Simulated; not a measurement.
Worked example: self-consistent single point of TlPdF3 (P1, 5 atoms in the cell) in the unnamed code.

Level of theory: PBEsol, default PAW files made with PBE (plane waves; the unnamed code).

The change in words: lattice scaled by 0.98. Reference geometry:
```xyz
5
Lattice="4.2927 0.0000 0.0000 0.0163 4.2927 0.0000 0.0034 0.0340 4.2934" Properties=species:S:1:pos:R:3 pbc="T T T"
Tl     4.3082     4.3183     4.3150
Pd     2.1565     2.1535     2.0919
F      0.0101     2.1475     2.0854
F      2.1644     2.1794     4.2382
F      2.1614     4.2998     2.0888
```

Reference input (self-consistent single point, DFT, PBEsol, plane waves, default PAW files made with PBE): basis.ecutwfc = 420 eV; kpoints.mp_grid.grid = 6 6 6; hamiltonian.xc = pbesol; hamiltonian.pseudopotentials = {kind: paw} (the program's default PAW files); scf.occupations.method = gaussian; scf.occupations.width = 0.1 eV. This run's input differs from it in these lines:

Unnamed-code input:
```diff
@@ -2,11 +2,11 @@
   lattice:
-    - [4.292687, 0.000000, 0.000000]
-    - [0.016333, 4.292726, 0.000000]
-    - [0.003447, 0.033993, 4.293425]
+    - [4.206833, 0.000000, 0.000000]
+    - [0.016006, 4.206871, 0.000000]
+    - [0.003378, 0.033313, 4.207556]
   atoms:
-    - { symbol: Tl, position_ang: [4.308163, 4.318296, 4.315047] }
-    - { symbol: Pd, position_ang: [2.156540, 2.153525, 2.091928] }
-    - { symbol: F, position_ang: [0.010083, 2.147506, 2.085402] }
-    - { symbol: F, position_ang: [2.164393, 2.179361, 4.238212] }
-    - { symbol: F, position_ang: [2.161356, 4.299820, 2.088794] }
+    - { symbol: Tl, position_ang: [4.221999, 4.231930, 4.228745] }
+    - { symbol: Pd, position_ang: [2.113409, 2.110454, 2.050090] }
+    - { symbol: F, position_ang: [0.009881, 2.104556, 2.043694] }
+    - { symbol: F, position_ang: [2.121104, 2.135773, 4.153447] }
+    - { symbol: F, position_ang: [2.118128, 4.213823, 2.047018] }
 basis:
```

Log, with long lists cut:

```
SCF iter   1: F=—  HF=-20602.108123 eV  |F-HF|=—  |Δ(HF+E_count)|=         —  Δρ=1.41e-2  dr2=9.14e-2  ethr=1.77e-3  ⟨swp⟩=5.7  Hψ=14029  notcnv=0  defer=5
all-band conjugate gradients solve this SCF's bands
preconditioner: auto → LDOS
SCF iter   2: F=—  HF=-20602.118820 eV  |F-HF|=—  |Δ(HF+E_count)|=   1.07e-2  Δρ=1.60e-2  dr2=1.09e-1  ethr=1.76e-4  ⟨swp⟩=2.1  Hψ=7767  notcnv=0  defer=156
   [... lines left out ...]
SCF iter   4: F=—  HF=-20602.083046 eV  |F-HF|=—  |Δ(HF+E_count)|=   1.33e-4  Δρ=4.23e-4  dr2=1.35e-4  ethr=1.58e-6  ⟨swp⟩=2.0  Hψ=6340  notcnv=0  defer=149
SCF iter   5: F=—  HF=-20602.082995 eV  |F-HF|=—  |Δ(HF+E_count)|=   5.07e-5  Δρ=9.78e-5  dr2=6.38e-6  ethr=2.60e-7  ⟨swp⟩=2.0  Hψ=5102  notcnv=0  defer=149
SCF iter   6: F=—  HF=-20602.082790 eV  |F-HF|=—  |Δ(HF+E_count)|=   2.05e-4  Δρ=2.07e-5  dr2=1.80e-7  ethr=1.23e-8  ⟨swp⟩=2.5  Hψ=5804  notcnv=0  defer=149
SCF iter   7: F=-20602.082790 eV  HF=-20602.082790 eV  |F-HF|=1.28e-8  |Δ(HF+E_count)|=   2.09e-8  Δρ=5.87e-6  dr2=2.45e-8  ethr=1.92e-10  ⟨swp⟩=8.2  Hψ=14325  notcnv=0
SCF 1 converged in 7 iterations: F = -20602.082790 eV  dr2 = 2.45e-8
Free energy (F): -20602.082790 eV
Internal energy: -20602.075308 eV  (E = F + TS)
E sigma→0 (E₀):  -20602.079049 eV
Entropy (-TS):   -0.007482 eV (-1.496 meV/atom)
Fermi energy:    8.728049 eV
--- Forces (eV/Å), atoms counted from 1 ---
  atom   1  Tl     0.00442348     0.00173010    -0.06697804
  atom   2  Pd    -0.00160421     0.00218600     0.03988896
  atom   3  F      0.00235943     0.00997071     0.01864270
  atom   4  F     -0.01134594    -0.01568466    -0.00392613
  atom   5  F      0.00616948     0.00184634     0.01206433
--- Stress (GPa, compression-positive) ---
        3.061631      -0.044512      -0.010335
       -0.044512       3.063195      -0.090077
       -0.010335      -0.090077       3.013680
  P = ⅓ Tr σ = 3.0462 GPa (30.462 kbar)
  The stress holds the Pulay correction. Without it, at fixed plane waves, as pw.x and ABINIT print it: P = 2.4915 GPa
```

The run converged in 7 iterations. Against the reference run the free energy rises by 1.8 meV/atom, the pressure goes from -2.11 to 3.05 GPa and the largest force goes from 0.033 to 0.067 eV/Å.

The starting cell comes from a database of computed structures (which also holds hypothetical and non-ambient phases and stackings), without a prior relaxation at this level. Its lattice was rescaled by up to half a per cent. One atom was moved a little off its site on purpose. For this run, on top of that: lattice scaled by 0.98. Spin-orbit coupling is off. Spin polarisation is off. With a pressure of about 3 GPa the cell is away from its equilibrium volume at this level. The unnamed code's pressure includes its estimate of the finite-basis (Pulay) stress. Without the estimate this run gives 2.49 GPa.
